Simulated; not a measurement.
Starting structure for a constructed model of the (111) surface of fcc Cu, (√3x√3)R30°, one Cu adatom (bottom of the slab: a bare face, its two planes held).

```xyz
19
Lattice="3.8502 2.2229 0.0000 -3.8502 2.2229 0.0000 0.0000 0.0000 29.0000" Properties=species:S:1:pos:R:3 pbc="T T T"
Cu    -2.5668     1.4819     8.0963
Cu     0.0000     1.4819     8.0963
Cu     2.5668     1.4819     8.0963
Cu    -1.2834     0.7410    10.1921
Cu     1.2834     0.7410    10.1921
Cu     0.0000     2.9639    10.1921
Cu     0.0000     0.0000    12.2879
Cu    -1.2834     2.2229    12.2879
Cu     1.2834     2.2229    12.2879
Cu    -2.5668     1.4819    14.3837
Cu     0.0000     1.4819    14.3837
Cu     2.5668     1.4819    14.3837
Cu    -1.2834     0.7410    16.4795
Cu     1.2834     0.7410    16.4795
Cu     0.0000     2.9639    16.4795
Cu     0.0000     0.0000    18.5753
Cu    -1.2834     2.2229    18.5753
Cu     1.2834     2.2229    18.5753
Cu    -2.5668     1.4819    20.9037
```

These are PBE (plane waves to 420 eV, PAW) values and carry that method's errors.

Slab: 19 atoms, 12.8 Å thick at the start with caps and adatoms (thin: gaps and levels are the slab's own); k 10x10x1, smearing 0.1 eV, dipole-corrected; 6 atoms held, the rest relaxed; start symmetry kept, larger cells not searched; no spin, no spin-orbit, no U. Held atoms (counted from 1): 1, 2, 3, 4, 5, 6.

Problem. Which atoms move most when this structure relaxes, how far, and what energy is gained?

Solution. the energy falls by 0.47 eV. In PBE it lies 0.12 eV a 1x1 cell over the lowest computed structure of the same composition (one added row of Cu in 3). Moves over a fifth of the largest (Å, atoms counted from 1):

```
atom    Δx    Δy     Δz
----  ----  ----  -----
Cu19  0.00  0.00  -0.49
```

Path of the relaxation:

```
step  E − E_final (eV)  largest force component (eV/Å)
----  ----------------  ------------------------------
1                0.469                           1.555
2                0.172                           1.178
3                0.044                           0.695
4                0.005                           0.262
5                0.000                           0.006
6                0.000                           0.006
```
